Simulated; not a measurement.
## Parameter sweep on a (101) slab of RbCl (cut from a parent of space group no. 225; 16 atoms in the cell)

```yaml
crystal:
  lattice:
    - [6.59491, 0.00000, 0.00000]
    - [0.00000, 9.32661, 0.00000]
    - [0.00000, 0.00000, 19.01890]
  atoms:
    - { symbol: Rb, position: [0.00000, 0.62500, 0.43849] }
    - { symbol: Rb, position: [0.50000, 0.37500, 0.31548] }
    - { symbol: Rb, position: [0.00000, 0.12500, 0.43849] }
    - { symbol: Rb, position: [0.50000, 0.87500, 0.31548] }
    - { symbol: Rb, position: [0.00000, 0.12500, 0.68452] }
    - { symbol: Rb, position: [0.50000, 0.87500, 0.56151] }
    - { symbol: Rb, position: [0.00000, 0.62500, 0.68452] }
    - { symbol: Rb, position: [0.50000, 0.37500, 0.56151] }
    - { symbol: Cl, position: [0.00000, 0.87500, 0.31548] }
    - { symbol: Cl, position: [0.50000, 0.12500, 0.43849] }
    - { symbol: Cl, position: [0.00000, 0.37500, 0.31548] }
    - { symbol: Cl, position: [0.50000, 0.62500, 0.43849] }
    - { symbol: Cl, position: [0.00000, 0.37500, 0.56151] }
    - { symbol: Cl, position: [0.50000, 0.62500, 0.68452] }
    - { symbol: Cl, position: [0.00000, 0.87500, 0.56151] }
    - { symbol: Cl, position: [0.50000, 0.12500, 0.68452] }
```

Base run A: the program with PBE, PAW files, self-consistent single point.

Its settings: basis.ecutwfc = 420 eV; kpoints.mp_grid.grid = 4 3 1; hamiltonian.xc = pbe; hamiltonian.pseudopotentials = {kind: paw} (the program's default PAW files); scf.occupations.method = methfessel_paxton; scf.occupations.width = 0.05 eV; efield.axis = 3; efield.dipole_correction = true.

The starting cell comes from a database of computed structures (which also holds hypothetical and non-ambient phases and stackings), without a prior relaxation at this level. The slab is cut from that crystal, and its faces are unrelaxed. Its lattice was rescaled in the plane by a random factor within 2.5 % of one. Spin polarisation is off, though cut faces can carry moments; a gap of a slab can lie between surface states.

ΔF is the free energy per atom less that of run A. 

Run A gave: largest force (eV/Å) 0.191; gap on the mesh (eV) 4.061; iterations 8.

Runs:
- B: scf.mixing.preconditioner: default (the program chose Resta) → none
- C: scf.mixing.preconditioner: default (the program chose Resta) → kerker
- D: scf.mixing.preconditioner: default (the program chose Resta) → kerker_dos
- E: scf.mixing.preconditioner: default (the program chose Resta) → resta; scf.mixing.eps_inf: default → 3
- F: scf.mixing.preconditioner: default (the program chose Resta) → ldos
- G: scf.mixing.preconditioner: default (the program chose Resta) → local_kerker
- H: scf.mixing.preconditioner: default (the program chose Resta) → kerker; scf.mixing.q_tf: default → 0.2
- I: scf.mixing.preconditioner: default (the program chose Resta) → kerker; scf.mixing.q_tf: default → 0.5
- J: scf.mixing.preconditioner: default (the program chose Resta) → kerker; scf.mixing.q_tf: default → 1.5

Problem. Which runs reach the base run's state, and which is quickest in iterations?

Solution. Runs B, C, D, E, F, G, H, I, J reached the same state as A (within 1 meV/atom). The fewest iterations to that state were 8 (A); the most were 24.

```csv
run,ΔF (meV/atom),largest force (eV/Å),gap on the mesh (eV),iterations
A,0.00,0.191,4.061,8
B,0.00,0.191,4.061,9
C,0.00,0.191,4.061,24
D,0.00,0.191,4.061,9
E,0.00,0.191,4.061,9
F,0.00,0.191,4.061,10
G,0.00,0.191,4.061,12
H,0.00,0.191,4.060,9
I,0.00,0.191,4.060,11
J,0.00,0.191,4.061,22
```

Keys are those of the program.
